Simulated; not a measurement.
**Effective masses and thermopower of BP under load (space group Imm2)**

Data:

```
BP
1.0
   -0.03339     2.22793     2.27494
    2.22793    -0.03339     2.27494
    2.19454     2.19454     0.00000
B P
1 1
Direct
  0.99856   0.99856   0.00144
  0.25144   0.25144   0.24856
```

Calculation: r2SCAN with spin-orbit coupling, rigid bands (plane waves, PAW). Condition of this run: uniaxial stress along [110] of 12 GPa (compression positive) (the target of the relaxation). How the cell was made: cell and atoms relaxed with PBEsol, then loaded as said.

band gap: 1.02 eV
electron conductivity mass (300 K, dilute): 0.40 (x), 0.40 (y), 0.23 (z) mₑ
hole conductivity mass (300 K, dilute): 0.29 (x), 0.29 (y), 0.27 (z) mₑ (from the diagonal of the conductivity tensor along the cubic axes; x and y are not principal axes here, and a large xy term makes holes much lighter along the loaded [110] than along [1-10])
effective density of states N_c (300 K): 2.8e19 cm⁻³
effective density of states N_v (300 K): 7.5e18 cm⁻³
density-of-states mass, electrons: 1.08 mₑ
density-of-states mass, holes: 0.45 mₑ
Seebeck coefficient, n-type 1e19 cm⁻³, 300 K: -304 μV/K
best n-type power factor at 300 K for τ = 10 fs (best axis; densities from 1e16 to 1e21 cm⁻³ tried, whether or not they can be reached): 19.0 μW/(cm·K²) at 1e20 cm⁻³
Seebeck coefficient, p-type 1e19 cm⁻³, 300 K: 201 μV/K

Rigid bands; masses and Seebeck coefficients take one relaxation time τ for all states and one kind of carrier; polarons and phonon drag are left out. Geometry: cell and atoms relaxed with PBEsol.
